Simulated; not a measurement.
Cu: Cu vacancy, symmetric start

The reference is an 8-atom supercell of Cu in the fcc (Cu type) structure (space group Fm-3m, No. 225; a = 3.5634 Å) at its relaxed geometry.

Modification: a neutral Cu vacancy, symmetric start, atoms relaxed at fixed cell.

All numbers come from an electronic-structure code, PBEsol, PAW, cutoff 420 eV, no spin-orbit coupling, earlier PAW set. k-mesh 8×8×8 (Γ-centred); smearing 0.05 eV (Fermi–Dirac).

| quantity | base | changed | shift |
|---|---|---|---|
| pressure | 0.1 GPa | -6.1 GPa | -6.2 GPa |
| largest displacement of a host atom from its site in the perfect cell | – | 0.00 Å | – |
| mean distance from the defect site to its nearest host atoms | 2.52 Å | 2.52 Å | 0.00 Å |

The cell is small, so the values are those of an ordered compound at a high defect concentration; dilute-limit values will differ. The defect started on the symmetric site and kept its symmetry, so it may sit on a saddle. In this cell symmetry fixes the position of every remaining atom, so the zero displacement follows from the cell and doesn't show that the neighbours of an isolated vacancy stay put. All final runs are without spin polarisation. The defect cell is not spin-polarised.
